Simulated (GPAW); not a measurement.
## GPAW run on a (001) slab of AlCo (cut from a parent of space group no. 221; 6 atoms in the cell): self-consistent single point

Method: PBE, GPAW PAW datasets PBE (gpaw-data 1.0.1) (plane waves; GPAW).

Input:

```python
from ase import Atoms
from ase.units import GPa
from gpaw import GPAW

atoms = Atoms(['Al', 'Al', 'Al', 'Co', 'Co', 'Co'],
              cell=[[2.774853, 0.000000, 0.000000],
                    [0.000000, 2.774853, 0.000000],
                    [0.000000, 0.000000, 23.048500]],
              scaled_positions=[[0.000000, 0.000000, 0.408257],
                                [0.000000, 0.000000, 0.530581],
                                [0.000000, 0.000000, 0.652906],
                                [0.500000, 0.500000, 0.347094],
                                [0.500000, 0.500000, 0.469419],
                                [0.500000, 0.500000, 0.591743]],
              pbc=True)

calc = GPAW(mode={'name': 'pw', 'ecut': 800},
            xc='PBE',
            kpts={'size': (12, 12, 1), 'gamma': True},
            occupations={'name': 'methfessel-paxton', 'width': 0.136, 'order': 0},
            nbands=-12,
            convergence={'density': 1e-05},
            symmetry={'symmorphic': False, 'tolerance': 0.0005},
            maxiter=150)

atoms.calc = calc

energy = atoms.get_potential_energy()
print('Energy (eV):', round(energy, 6))
forces = atoms.get_forces()
print('Forces (eV/Ang):')
print(forces.round(5))
stress = atoms.get_stress()
print('Stress (GPa, Voigt):', (stress / GPa).round(4))
```

Output (repeated stretches shortened):

```
Input parameters:
  convergence: {density: 1e-05}
  kpts: {gamma: True,
         size: (12, 12, 1)}
  maxiter: 150
  mode: {ecut: 800,
         name: pw}
  nbands: -12
  occupations: {name: methfessel-paxton,
                order: 0,
                width: 0.136}
  symmetry: {symmorphic: False,
             tolerance: 0.0005}
  xc: PBE

species:
  Al:
    name: Aluminium
    Z: 13.0
    valence: 3
    core: 10
    charge: 0.0
    file: Al.PBE.gz

    # Using partial waves for Al as LCAO basis

  Co:
    name: Cobalt
    Z: 27.0
    valence: 9
    core: 18
    charge: 0.0
    file: Co.PBE.gz

    # Using partial waves for Co as LCAO basis

Reference energy: -133518.399512  # eV

Spin-paired calculation

Convergence criteria:
 Maximum [total energy] change in last 3 cyles: 0.0005 eV / valence electron
 Maximum integral of absolute [dens]ity change: 1e-05 electrons / valence electron
 Maximum integral of absolute [eigenst]ate change: 4e-08 eV^2 / valence electron
 Maximum number of scf [iter]ations: 150

Symmetries present (total): 8
Symmetries with fractional translations: 0
144 k-points: 12 x 12 x 1 Monkhorst-Pack grid + [1/24,1/24,0.000000]
28 k-points in the irreducible part of the Brillouin zone
       k-points in crystal coordinates                weights
   0:    -0.00000000   -0.00000000    0.00000000          1/144
   1:     0.08333333   -0.00000000    0.00000000          4/144
   2:     0.08333333    0.08333333    0.00000000          4/144
   [... 7 lines left out ...]
          ...
  27:     0.50000000    0.50000000    0.00000000          1/144

Wave functions: Plane wave expansion
  Cutoff energy: 800.000 eV
  Number of coefficients (min, max): 9014, 9167
  Pulay-stress correction: 0.000000 eV/Ang^3 (de/decut=0.000000)

Occupation numbers: Methfessel-Paxton:
  width: 0.1360  # eV
  order: 0

Eigensolver

Densities:
  Coarse grid: 20*20*160 grid
  Fine grid: 40*40*320 grid
  Total Charge: 0.000000

Density mixing:
  Method: separate
  Backend: pulay
  Linear mixing parameter: 0.05
  old densities: 5
  Damping of long wavelength oscillations: 50

Hamiltonian:
  XC and Coulomb potentials evaluated on a 40*40*320 grid
  External potential:
    NoExternalPotential

XC parameters: PBE with 2 nearest neighbor stencil

Number of atoms: 6
Number of atomic orbitals: 39
Number of bands in calculation: 30
Number of valence electrons: 36
Bands to converge: occupied

Density initialized from atomic densities
  30 bands from LCAO basis set

Atomic positions and initial magnetic moments

Positions:
   0 Al     0.000000    0.000000    9.409711    ( 0.0000,  0.0000,  0.0000)
   1 Al     0.000000    0.000000   12.229096    ( 0.0000,  0.0000,  0.0000)
   2 Al     0.000000    0.000000   15.048504    ( 0.0000,  0.0000,  0.0000)
   3 Co     1.387426    1.387426    7.999996    ( 0.0000,  0.0000,  0.0000)
   4 Co     1.387426    1.387426   10.819404    ( 0.0000,  0.0000,  0.0000)
   5 Co     1.387426    1.387426   13.638789    ( 0.0000,  0.0000,  0.0000)

Unit cell:
           periodic     x           y           z      points  spacing
  1. axis:    yes    2.774853    0.000000    0.000000    20     0.1387
  2. axis:    yes    0.000000    2.774853    0.000000    20     0.1387
  3. axis:    yes    0.000000    0.000000   23.048500   160     0.1441

  Lengths:   2.774853   2.774853  23.048500
  Angles:   90.000000  90.000000  90.000000

Effective grid spacing dv^(1/3) = 0.1405

     iter     time        total  log10-change:
                         energy   eigst   dens
iter:   1 --:--:--   -39.630092
iter:   2 --:--:--   -40.752747   -0.34  -1.02
iter:   3 --:--:--   -38.610398   -1.08  -1.11
iter:   4 --:--:--   -37.248948   -1.66  -1.08
iter:   5 --:--:--   -36.783123   -1.95  -1.18
iter:   6 --:--:--   -37.007634   -1.81  -1.24
iter:   7 --:--:--   -36.657933   -1.16  -1.31
iter:   8 --:--:--   -36.586079   -1.99  -1.52
iter:   9 --:--:--   -36.546149   -2.42  -1.56
iter:  10 --:--:--   -36.495110   -2.18  -1.72
iter:  11 --:--:--   -36.485579   -3.18  -1.87
iter:  12 --:--:--   -36.490429c  -3.02  -2.04
iter:  13 --:--:--   -36.465824   -2.82  -1.93
iter:  14 --:--:--   -36.462513   -3.25  -2.35
iter:  15 --:--:--   -36.463106c  -3.74  -2.42
iter:  16 --:--:--   -36.465001c  -3.72  -2.50
iter:  17 --:--:--   -36.462095c  -3.86  -2.51
iter:  18 --:--:--   -36.463679c  -4.44  -2.79
iter:  19 --:--:--   -36.462161c  -4.25  -2.74
iter:  20 --:--:--   -36.462428c  -4.63  -2.81
   [... 4 lines left out ...]
iter:  25 --:--:--   -36.462200c  -5.86  -3.54
iter:  26 --:--:--   -36.462177c  -6.03  -3.84
iter:  27 --:--:--   -36.462162c  -5.98  -4.02
iter:  28 --:--:--   -36.462188c  -6.38  -4.10
iter:  29 --:--:--   -36.462189c  -7.08  -4.36
iter:  30 --:--:--   -36.462163c  -7.69c -4.46
iter:  31 --:--:--   -36.462194c  -7.88c -4.39
iter:  32 --:--:--   -36.462176c  -7.89c -4.54
iter:  33 --:--:--   -36.462176c  -8.24c -4.59
iter:  34 --:--:--   -36.462179c  -8.50c -4.60
iter:  35 --:--:--   -36.462188c  -8.39c -4.67
iter:  36 --:--:--   -36.462195c  -8.42c -4.93
iter:  37 --:--:--   -36.462176c  -8.43c -4.88
iter:  38 --:--:--   -36.462189c  -8.88c -4.78
iter:  39 --:--:--   -36.462187c  -9.24c -5.17c

Converged after 39 iterations.

Dipole moment: (0.000000, 0.000000, 0.035025) |e|*Ang

Energy contributions relative to reference atoms: (reference = -133518.399512)

Kinetic:        +64.177789
Potential:      -47.093419
External:        +0.000000
XC:             -53.255919
Entropy (-ST):   -0.059582
Local:           -0.260846
SIC:             +0.000000
--------------------------
Free energy:    -36.491978
Extrapolated:   -36.462187

Showing only first 2 kpts
 Kpt  Band  Eigenvalues  Occupancy
  0    16      1.04269    1.99984
  0    17      1.10809    1.99802
  0    18      1.10809    1.99802
  0    19      1.52612    0.20994

  1    16      0.93612    2.00000
  1    17      1.11569    1.99742
  1    18      1.23618    1.92181
  1    19      1.47515    0.46922

Fermi level: 1.40555

No gap
No difference between direct/indirect transitions
Energy (eV): -36.462187

Forces in eV/Ang:
  0 Al    0.00000    0.00000   -0.92329
  1 Al   -0.00000    0.00000   -0.34416
  2 Al    0.00000    0.00000    0.38639
  3 Co    0.00000    0.00000    0.04884
  4 Co    0.00000    0.00000    0.14227
  5 Co    0.00000    0.00000    0.68909

Stress tensor:
    -0.012492     0.000000     0.000000
     0.000000    -0.012492     0.000000
     0.000000     0.000000    -0.023563
Stress (GPa, Voigt): [-2.0015 -2.0015 -3.7753  0.      0.      0.    ]
```

The run converged in 39 iterations. GPAW prints stress with tension positive.

The starting cell comes from a database of computed structures (which also holds hypothetical and non-ambient phases and stackings), without a prior relaxation at this level. The slab is cut from that crystal, and its faces are unrelaxed. Its lattice was rescaled in the plane by a random factor within 2.5 % of one. Spin polarisation is off. The two faces of this cut differ, and no dipole correction was used.

Cost on one core of a shared machine: roughly 4 min.
